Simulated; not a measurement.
Start from KCl in the rock salt structure (space group Fm-3m, No. 225; a = 6.381 Å). Axes: x, y, z lie along the cube axes.

The values are results of DFT with PBE, PAW potentials and a 420 eV plane-wave cutoff, without spin-orbit coupling, not measurements.

For the base:

| Item | Result |
|---|---|
| Band gap | 5.05 eV |
| Electron mass | 0.45 mₑ (at Γ) |
| Pressure | 0.00 GPa |

The change: tensor shear ε_xy = +1.71 % (engineering shear γ = 0.0342); the atoms relax in the strained cell.

**Question.** What happens to the energy relative to the base, band gap, electron mass and pressure?

**Answer.** The energy grows by 0.8 meV/atom; the band gap shrinks by 0.04 eV, from 5.05 eV to 5.01 eV; the electron mass stays 0.45 mₑ (at Γ); the pressure (mean of the normal stresses, compression positive) stays 0.00 GPa.

Effective masses come from finite differences of ±0.01 Å⁻¹. Stability against distortions was not tested.
